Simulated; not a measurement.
HfO2 under load (space group P2_1/c), PBEsol, rigid bands run with an electronic-structure code. Condition of this run: hydrostatic pressure -2 GPa (the target of the relaxation). Band gap 3.96 eV, N_c = 5.80e19 cm⁻³ and N_v = 1.72e20 cm⁻³ at 300 K, conductivity masses along z (a = (5.12, 0.00, -0.01) Å; b = (0.00, 5.18, 0.00) Å; c = (-0.89, 0.00, 5.22) Å) of 2.98 mₑ (electrons) and 2.10 mₑ (holes). Take k_BT = 0.02585 eV.

Q: Find the intrinsic carrier density and the intrinsic Fermi level.

A: n_i = √(N_c N_v) exp(−E_g/2k_BT) = 9.99e19 × exp(−76.59) = 5.5e-14 cm⁻³. The level lies (k_BT/2) ln(N_v/N_c) = 14 meV from mid-gap (positive towards the conduction band). Each 0.1 eV added to the gap lowers n_i by a factor of 6.9.

Q: What thermal injection velocity √(2k_BT/πm) limits a ballistic channel along the direction named?

A: 3.12e6 cm/s for electrons and 3.71e6 cm/s for holes, a ratio of √(m_h/m_e) = 0.839, for dilute carriers.

Q: A film of it is 2 nm thick, with its normal along the direction named. Estimate the confinement energies in an infinite well.

A: ħ²π²/(2m t²) = 0.376 eV·nm²/(m/mₑ × t²) gives 31.5 meV for electrons and 44.8 meV for holes, so the gap would widen to about 4.04 eV. Finite barriers and nonparabolic bands lower this, and with several valleys or bands the heaviest mass along the normal sets the lowest level, not this average.

Rigid bands with the computed gap; masses take one relaxation time for all states. Spin-orbit coupling is left out; with 5d elements it also splits d-like band edges.
